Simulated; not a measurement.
# What isotropic strain +3.88 % does to LiTaO3

Base system: LiTaO$_{3}$ (space group R3c, No. 161; a = 5.137 Å, c = 13.801 Å (hexagonal axes)).

Perturbation: an isotropic linear strain of +3.88 %; the atoms relax in the strained cell.

All numbers come from r2SCAN, no spin-orbit coupling. k-mesh 8×8×8 (Γ-centred); smearing 0.05 eV (Fermi–Dirac).

```tsv
quantity	base	changed	shift
volume per atom	10.51 Å³	11.78 Å³	+1.27 Å³
shortest interatomic distance	1.911 Å	1.906 Å	-0.005 Å
energy relative to the base (free energy F)	0 meV/atom	+49 meV/atom	+49 meV/atom
pressure (mean of the normal stresses, compression positive)	0.00 GPa	-10.11 GPa	-10.11 GPa
band gap (an upper bound: an edge found on the path is not a true extremum; the base alone)	4.36 eV	4.17 eV	-0.19 eV
```

Cost of the whole job for the changed cell (relaxation, final SCF and bands): around 7 core-minutes (rough).

Spin-orbit coupling, missing from the scalar runs, can matter with Ta. Whether these cells are dynamically stable was not tested.
